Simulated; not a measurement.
The reference is BeS in the zinc blende structure (space group F-43m, No. 216; a = 4.876 Å). Axes: x, y, z lie along the cube axes.

Levels (PAW): PBE (420 eV, no spin-orbit coupling); r2SCAN (500 eV, no spin-orbit coupling).

Its gap is 3.15 eV with PBE and 3.60 eV with r2SCAN.

It is then changed as follows: the cell is stretched by 3.66 % along y with no lateral relaxation, atoms relaxed at fixed cell.

With PBE the gap becomes 3.07 eV.

Question: If the r2SCAN correction stayed the same, what would the r2SCAN gap be, and what does the r2SCAN run give?

Answer: A rigid correction of +0.45 eV gives 3.52 eV. The r2SCAN run gives 3.52 eV, so the two effects roughly add.

Single points use the geometry relaxed with PBE. The cells carry an imposed strain or load. No phonon test of stability was made.
